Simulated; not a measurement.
Results of RPBE (plane waves, PAW) for cubic perovskite CsSnI3 (cubic high-temperature phase).

Input file:

Input:
```yaml
crystal:
  lattice:
    - [6.5570343672, 0.0, 0.0]
    - [0.0, 6.5570343672, 0.0]
    - [0.0, 0.0, 6.5570343672]
  atoms:
    - { symbol: Cs, position: [0.0, 0.0, 0.0] }
    - { symbol: Sn, position: [0.5, 0.5, 0.5] }
    - { symbol: I, position: [0.5, 0.0, 0.5] }
    - { symbol: I, position: [0.0, 0.5, 0.5] }
    - { symbol: I, position: [0.5, 0.5, 0.0] }
basis:
  ecutwfc: 520
  ecutrho_ratio: 4
  xc_grid: 2
kpoints:
  mp_grid: { grid: [6, 6, 6] }
hamiltonian:
  xc: rpbe
  dispersion: none
  pseudopotentials: { kind: paw }
scf:
  occupations: { method: fermi_dirac, width: 0.01 }
  convergence: { dr2_threshold: 0.0000000005 }
output:
  forces: true
  stress: true
  eigenvalues: true
```

Q: How many irreducible k-points, plane waves at Γ does the program set up, and what pressure does the run end with?

A: 20 irreducible k-points, 7521 plane waves at Γ; P = -0.65 GPa, so the cell is stretched on average and its volume would shrink at this level.

Output (set-up and result lines):

```
Crystal: 5 atoms, lattice volume = 281.918 Å³
Basis set: ecut = 520 eV, 7521 PW (Γ), exchange–correlation on 100×100×100 points (8 copies of the dense FFT grid, shifted against one another)
Bands: 45, of which v1, the nominal top of the filled ones, is band 37 counted from 1 (36 counted from 0)
Symmetry: 48 space group operations
Space group: Pm-3m (ITA 221), of the structure as read, at distance tolerance 6.6e-5 Å
k-points: 20 of 216
Functional: x = rpbe, c = pbe(β = 0.06672455060314922)
SCF iter   1: F=—  HF=-34284.224425 eV  |F-HF|=—  |Δ(HF+E_count)|=         —  Δρ=1.32e-3  dr2=4.90e-3
SCF iter   2: F=—  HF=-34284.222207 eV  |F-HF|=—  |Δ(HF+E_count)|=   2.22e-3  Δρ=5.62e-4  dr2=9.11e-4
  ...
SCF iter   7: F=—  HF=-34284.222630 eV  |F-HF|=—  |Δ(HF+E_count)|=   9.85e-8  Δρ=7.62e-7  dr2=1.99e-9
SCF iter   8: F=-34284.222630 eV  HF=-34284.222630 eV  |F-HF|=1.04e-9  |Δ(HF+E_count)|=   8.93e-9  Δρ=1.82e-7  dr2=1.69e-10
SCF 1 converged in 8 iterations: F = -34284.222630 eV  dr2 = 1.69e-10
SCF converged after 8 iterations
Free energy (F): -34284.222630 eV
Internal energy: -34284.222630 eV  (E = F + TS)
E sigma→0 (E₀):  -34284.222630 eV
Fermi energy:    3.691333 eV
--- Forces (eV/Å), atoms counted from 1 ---
  atom   1  Cs    -0.00000000     0.00000000     0.00000000
  atom   2  Sn     0.00000000     0.00000000     0.00000000
  atom   3  I      0.00000000    -0.00000000    -0.00000000
  atom   4  I      0.00000000    -0.00000000    -0.00000000
  atom   5  I     -0.00000000    -0.00000000    -0.00000000
--- Stress (GPa, compression-positive) ---
       -0.653519       0.000000       0.000000
        0.000000      -0.653519       0.000000
        0.000000       0.000000      -0.653519
  P = ⅓ Tr σ = -0.6535 GPa (-6.535 kbar)
```

The cell is one volume of an energy–volume scan, off the minimum.

The PAW data were made under PBE.

Note: the cell is over a tenth larger than the published one: this point of the scan is stretched beyond the level's own minimum, as its negative pressure shows, and RPBE itself tends to overestimate volumes. Note: held by symmetry at 0 K, a high-temperature phase can be a saddle point.

The result took roughly 15 core-seconds.
